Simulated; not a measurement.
Start from Mg in the hcp (Mg type) structure (space group P6_3/mmc, No. 194; a = 3.173 Å, c = 5.183 Å).

The other end (x = 1) is Ba in the hcp (Mg type) structure (space group P6_3/mmc, No. 194; the structure of a high-pressure phase of Ba, relaxed here at zero pressure): 66.23 Å³/atom, gap zero; at ambient pressure Ba is bcc.

Computed with r2SCAN/PAW, scalar-relativistic without spin-orbit coupling.

Before the change:

* **Volume per atom**: 22.59 Å³

Modification: a fraction x = 0.375 of the Mg sites is given to Ba, ordered in a cell of 8 atoms (starting symmetry Pmm2) and fully relaxed.

Starting cell:

```
CELL_PARAMETERS angstrom
      0.00000     0.00000    -6.21464
      0.00000    -6.59023     0.00000
     -7.60974     0.00000     0.00000
ATOMIC_POSITIONS crystal
  Mg 0.25000 0.66667 0.00000
  Mg 0.25000 0.66667 0.50000
  Mg 0.25000 0.16667 0.75000
  Mg 0.25000 0.16667 0.25000
  Ba 0.75000 0.83333 0.75000
  Ba 0.75000 0.83333 0.25000
  Ba 0.75000 0.33333 0.50000
  Mg 0.75000 0.33333 0.00000
```

How does this affect the mixing energy and volume per atom?

The mixing energy comes out as +0.04 eV/atom (to 0.01 eV only: unlike meshes or grids) (against hcp Ba, not the ambient bcc phase); the volume per atom increases by 16.702 Å³ (22.59 Å³ → 39.30 Å³).

Each cell is one ordered arrangement of few atoms, which overstates ordering effects compared with a random alloy. No phonon test of stability was made. Under x(Ba) = 0.375, 8 atoms, Pmm2 the cell changed shape so far that it is another structure.
